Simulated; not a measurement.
A structure of (GaN)7/(VN)7 rock salt (110) superlattice on GaN (GaN held in this type, which need not be the stable form) off equilibrium:

```yaml
crystal:
  lattice:
    - [3.01810, 0.00000, 0.00000]
    - [0.00000, 4.26821, 0.00000]
    - [0.00000, 0.00000, 20.53792]
  atoms:
    - { symbol: Ga, position: [0.00000, 0.00000, 0.00000] }
    - { symbol: N, position: [0.00000, 0.50000, 0.00000] }
    - { symbol: Ga, position: [0.50000, 0.50000, 0.07348] }
    - { symbol: N, position: [0.50000, 0.00000, 0.07348] }
    - { symbol: Ga, position: [0.00000, 0.00000, 0.14695] }
    - { symbol: N, position: [0.00000, 0.50000, 0.14695] }
    - { symbol: Ga, position: [0.50000, 0.50000, 0.22043] }
    - { symbol: N, position: [0.50000, 0.00000, 0.22043] }
    - { symbol: Ga, position: [0.00000, 0.00000, 0.29391] }
    - { symbol: N, position: [0.00000, 0.50000, 0.29391] }
    - { symbol: Ga, position: [0.50000, 0.50000, 0.36738] }
    - { symbol: N, position: [0.50000, 0.00000, 0.36738] }
    - { symbol: Ga, position: [0.00000, 0.00000, 0.44086] }
    - { symbol: N, position: [0.00000, 0.50000, 0.44086] }
    - { symbol: V, position: [0.50000, 0.50000, 0.51229] }
    - { symbol: N, position: [0.50000, 0.00000, 0.51229] }
    - { symbol: V, position: [0.00000, 0.00000, 0.58167] }
    - { symbol: N, position: [0.00000, 0.50000, 0.58167] }
    - { symbol: V, position: [0.50000, 0.50000, 0.65105] }
    - { symbol: N, position: [0.50000, 0.00000, 0.65105] }
    - { symbol: V, position: [0.00000, 0.00000, 0.72043] }
    - { symbol: N, position: [0.00000, 0.50000, 0.72043] }
    - { symbol: V, position: [0.50000, 0.50000, 0.78981] }
    - { symbol: N, position: [0.50000, 0.00000, 0.78981] }
    - { symbol: V, position: [0.00000, 0.00000, 0.85919] }
    - { symbol: N, position: [0.00000, 0.50000, 0.85919] }
    - { symbol: V, position: [0.50000, 0.50000, 0.92857] }
    - { symbol: N, position: [0.50000, 0.00000, 0.92857] }
```

All values below come from PBE (plane waves to 420 eV, PAW). No spin–orbit coupling; the runs are not spin-polarised. Its k-point mesh 12×9×2, Fermi–Dirac width 0.05 eV.

### Question
What forces act on the atoms (eV/Å, in the order given), and what is the pressure?

### Answer
```tsv
atom	Fx	Fy	Fz
Ga1	0.000	0.000	0.605
N2	0.000	0.000	0.341
Ga3	0.000	0.000	0.359
N4	0.000	0.000	-0.236
Ga5	0.000	0.000	0.205
N6	0.000	0.000	-0.141
Ga7	0.000	0.000	0.000
N8	0.000	0.000	0.000
Ga9	0.000	0.000	-0.205
N10	0.000	0.000	0.141
Ga11	0.000	0.000	-0.359
N12	0.000	0.000	0.236
Ga13	0.000	0.000	-0.605
N14	0.000	0.000	-0.341
V15	0.000	0.000	2.318
N16	0.000	0.000	-0.906
V17	0.000	0.000	0.462
N18	0.000	0.000	0.043
V19	0.000	0.000	-0.331
N20	0.000	0.000	-0.123
V21	0.000	0.000	0.000
N22	0.000	0.000	0.000
V23	0.000	0.000	0.331
N24	0.000	0.000	0.123
V25	0.000	0.000	-0.462
N26	0.000	0.000	-0.043
V27	0.000	0.000	-2.318
N28	0.000	0.000	0.906
```

Pressure: -5.50 GPa.
